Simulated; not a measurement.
A user runs the unnamed code on ZnS (P6_3mc, 8 atoms in the cell) and asks whether the run is sound. The aim is a self-consistent single point with DFT, PBE, plane waves, PAW files.

Cell that was meant: a = 3.7998 Å, b = 3.7998 Å, c = 12.4227 Å, α = 90.00°, β = 90.00°, γ = 120.00°.

Part of the input:

Unnamed-code input:
```yaml
    - { symbol: S, position: [0.33333300, 0.66666700, 0.43773000] }
    - { symbol: S, position: [0.00000000, 0.00000000, 0.68734000] }
    - { symbol: S, position: [0.00000000, 0.00000000, 0.18734000] }
basis:
  ecutwfc: 145.0
kpoints:
  mp_grid: { grid: [5, 5, 2] }
hamiltonian:
```

Output, abridged:

```
   [... lines left out ...]
Symmetry: 12 space group operations
Space group: P63mc (ITA 186), of the structure as read, at distance tolerance 5.4e-5 Å
k-points: 10 of 50
Initial density: superposition of atomic densities (chi_scale 0.1, normalization cell, long waves kept (reshape's long-wave potential 0.00 eV rms))
Initial wavefunctions: pseudopotential atomic-orbital guess
Eigensolver: davidson
Functional: x = pbe(κ = 0.804, μ = 0.2195149727645171), c = pbe(β = 0.06672455060314922)
SCF iter   1: F=—  HF=-16711.399360 eV  |F-HF|=—  |Δ(HF+E_count)|=         —  Δρ=2.48e-1  dr2=4.35e1  ethr=3.10e-3  ⟨swp⟩=8.6  Hψ=2065  notcnv=0
all-band conjugate gradients solve this SCF's bands
preconditioner: auto → Resta (q_TF=auto, 2.400 Å⁻¹)
   [... lines left out ...]
SCF iter   9: F=—  HF=-16669.158204 eV  |F-HF|=—  |Δ(HF+E_count)|=   4.96e-7  Δρ=7.12e-5  dr2=1.05e-5  ethr=3.61e-9  ⟨swp⟩=1.0  Hψ=410  notcnv=0  defer=30
SCF iter  10: F=—  HF=-16669.158202 eV  |F-HF|=—  |Δ(HF+E_count)|=   2.01e-6  Δρ=1.94e-5  dr2=8.27e-7  ethr=3.61e-9  ⟨swp⟩=2.1  Hψ=739  notcnv=0  defer=30
SCF iter  11: F=-16669.158202 eV  HF=-16669.158202 eV  |F-HF|=5.06e-8  |Δ(HF+E_count)|=   1.25e-7  Δρ=6.53e-6  dr2=9.90e-8  ethr=1.39e-10  ⟨swp⟩=9.9  Hψ=1829  notcnv=0
SCF 1 converged in 11 iterations: F = -16669.158202 eV  dr2 = 9.90e-8
Free energy (F): -16669.158202 eV
Internal energy: -16669.158202 eV  (E = F + TS)
E sigma→0 (E₀):  -16669.158202 eV
Fermi energy:    6.819271 eV
--- Forces (eV/Å), atoms counted from 1 ---
  atom   1  Zn    -0.00000000    -0.00000000     0.06471920
  atom   2  Zn     0.00000000     0.00000000     0.06471920
  atom   3  Zn    -0.00000000    -0.00000000    -0.01171468
  atom   4  Zn     0.00000000     0.00000000    -0.01171468
  atom   5  S     -0.00000000    -0.00000000    -0.05645872
  atom   6  S      0.00000000     0.00000000    -0.05645872
  atom   7  S      0.00000000     0.00000000     0.00677493
  atom   8  S     -0.00000000    -0.00000000     0.00677493
--- Stress (GPa, compression-positive) ---
      -18.487454      -0.000000       0.000000
       -0.000000     -18.487454       0.000000
        0.000000      -0.000000     -17.059309
  P = ⅓ Tr σ = -18.0114 GPa (-180.114 kbar)
  The stress holds the Pulay correction. Without it, at fixed plane waves, as pw.x and ABINIT print it: P = -856.8003 GPa
```

Q: Can these results be used? Check the input.

A: The run is not sound. The fault is a basis or grid far too coarse for these potentials. The error of an incomplete plane-wave basis or grid does not cancel at such settings. To fix it, restore the cutoff that the potentials need and check convergence. The run converged in 11 iterations without an error; against the sound input the free energy rises by 27.7 eV/atom, the pressure goes from 2.93 to -18.01 GPa, the largest force goes from 0.018 to 0.065 eV/Å and the gap on the mesh goes from 2.213 to 2.903 eV. At a fixed set of plane waves, without the program's Pulay estimate, the pressure is -856.80 GPa against 2.85 GPa.

The sound input it was made from differs as follows (other fixes are possible):
```diff
-basis:
-  ecutwfc: 145.0
```

With that input, the run converged in 10 iterations: free energy E − TS (on the zero of these files) -16890.8571 eV; top of the valence band (on the code's own zero) 5.99 eV; gap on the k-point mesh 2.21 eV; pressure 2.93 GPa; largest force (vector length) 0.018 eV/Å (DFT, PBE, plane waves, PAW files).

On the sound input: the starting cell comes from a database of computed structures (which also holds hypothetical and non-ambient phases and stackings), without a prior relaxation at this level. Its lattice was rescaled by a random factor within 2.5 % of one. The unnamed code's pressure includes its estimate of the finite-basis (Pulay) stress.
